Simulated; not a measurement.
**Defect calculation: C on the N site (C_N) in metastable zinc-blende InN**

Method: PBE, PAW (plane waves to 420 eV). Details: 64-site cell; 2×2×2 shifted k-points; start: the N site; no spin–orbit coupling; only the neutral cell was run. PBE closes InN's gap at Γ, which the shifted mesh leaves out, so the moment may depend on the mesh.

Neighbours after relaxation, in Å: of the C atom: In 2.18, In 2.18, In 2.19, In 2.19.

```csv
charge,moment (μB),largest move off a lattice site (Å)
0,1.0,0.02
```
